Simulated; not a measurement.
## Formation energy of N_i in Ti (hcp, P6₃/mmc): levels of theory

Subject: the formation energy of N_i in Ti (hcp, P6₃/mmc). Reaction: 15 Ti (hcp) + TiN (rock salt) → cell A.

A: a supercell of 16 sites of Ti (hcp, P6₃/mmc) with N off the lattice sites (6 Ti at 2.06 Å); spin state with PBE: run without spin.

The program with PAW potentials; structures come from PBE relaxations, nuclei static, no net charge. The program runs with its PAW set soft_1. Other levels take these structures. The lattices are those relaxed with PBE, so at other levels the solids can be strained, which adds to the spread. A dispersion term (D3(BJ), or D4 for r2SCAN) was computed beside these levels and is taken off wherever the name lacks it. The cell is small for its defects, so this is an ordered compound on the host's lattice rather than an isolated defect. Cell A has symmetry P-3m1 and got no random move, so less symmetric positions, which may lie lower, weren't tried.

| Functional | value (eV) |
|---|---|
| PBE | -0.37 |
| PBE+D3(BJ) | -0.41 |
| LDA | -0.53 |
| PBEsol | … |
| RPBE | … |
| r2SCAN+D4 | -0.39 |

### Question
Complete the blanks.

### Answer

- PBEsol, value (eV): -0.48
- RPBE, value (eV): -0.32

The levels span 0.21 eV, from LDA (-0.53) to RPBE (-0.32).

Rough cost of one single point on cell A, against PBEsol's on the same shared machine and with each level's own mesh and cutoff: r2SCAN about 10 times.
